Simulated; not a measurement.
## Ga(P,As): Ga2AsP

A 16-atom cell of Ga(P,As) started in the zinc blende structure, site fractions P 0.500, As 0.500, short-range order 0.00 among the nearest mixed sites of the first mixed sublattice (a negative value favours unlike neighbours; the zero here doesn't mean a random alloy, since As and P fill alternate close-packed planes, the CuPt-type order, and the mixing enthalpy and gaps below are those of this ordered cell), space group P1 at the end.

The mixing enthalpy is taken against the end members in the zinc blende type, relaxed in the same cell and mesh.

Levels used, each named beside its values: PBE (plane waves to 420 eV, PAW); PBE with spin-orbit coupling (plane waves to 420 eV, PAW). Geometries and values that name no level are of the first. Values not marked SOC have no spin–orbit coupling; PBE gaps are too small against experiment. Its k-point mesh 4×4×4, Fermi–Dirac width 0.01 eV.

- volume per atom: 22.22 Å³
- As–Ga bonds (within 1.22 times the sum of covalent radii): 2.460 Å on average, from 2.453 to 2.483 (16)
- Ga–P bonds (within 1.22 times the sum of covalent radii): 2.410 Å on average, from 2.383 to 2.421 (16)
- mixing enthalpy per site of the mixed sublattice: 21 meV
- departure of the mean lattice parameter from Vegard's line: under 0.15 %, inside the noise of the relaxations
- PBE gap over the mesh and listed points off it: 0.73 eV
- PBE+SOC gap over the mesh and listed points off it: 0.65 eV

```
CELL_PARAMETERS angstrom
     -0.00207     5.62408     5.62402
      5.62200     0.00006     5.62189
      5.62211     5.62205    -0.00004
ATOMIC_POSITIONS crystal
  Ga 0.99198 0.00297 0.00312
  Ga 0.99221 0.00280 0.50299
  Ga 0.99206 0.50269 0.00291
  Ga 0.99201 0.50263 0.50281
  Ga 0.50784 0.99746 0.99785
  Ga 0.50776 0.99741 0.49822
  Ga 0.50742 0.49745 0.99760
  Ga 0.50724 0.49781 0.49744
  As 0.12558 0.12500 0.12525
  As 0.12545 0.12494 0.62538
  As 0.12517 0.62519 0.12509
  As 0.12509 0.62504 0.62514
  P  0.62505 0.12520 0.12551
  P  0.62518 0.12527 0.62530
  P  0.62503 0.62516 0.12519
  P  0.62496 0.62511 0.62530
```
